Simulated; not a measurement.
# Alloy series in ZrO2

Base system: ZrO₂ in the fluorite structure (space group Fm-3m, No. 225; a = 5.064 Å).

The other end (x = 1) is ZrC2 in the fluorite structure (space group Fm-3m, No. 225; a hypothetical phase, not in the database extracts checked): 12.36 Å³/atom, gap zero; this end may not be an ambient phase.

C replaces a fraction x of O; each row is one arrangement (x, atoms in the cell, starting space group or random), fully relaxed.

Computed with PBEsol/PAW, spin-orbit coupling left out.

Notes on the quantities. mixing energy: to 0.01 eV only: unlike meshes or grids; against an end that may be hypothetical; deviation of the volume from the linear: Vegard-type) interpolation.

| case | mixing energy | shortest interatomic distance | deviation of the volume from the linear |
|---|---|---|---|
| base | – | 2.193 Å | – |
| x(C) = 0.25, 6 atoms, P-4m2 | +0.30 eV/atom | 2.178 Å | +2.0 % |
| x(C) = 0.25, 6 atoms, R3m | +0.36 eV/atom | 2.118 Å | +2.9 % |
| x(C) = 0.5, 6 atoms, R-3m | +0.17 eV/atom | 2.159 Å | -0.9 % |
| x(C) = 0.5, 6 atoms, P4/nmm | -0.01 eV/atom | 2.139 Å | +0.7 % |

These are small ordered cells, not random alloys; other orderings at the same x differ. No phonon test of stability was made. All final runs are without spin polarisation. ZrC2 has a high density of states at the Fermi level and may be magnetic at this level. Under x(C) = 0.5, 6 atoms, P4/nmm the cell changed shape so far that it is another structure. This is not the structure that ZrO2 has at room temperature and ambient pressure. A zero or small gap of ZrCO can be the functional's error rather than a property of the material.
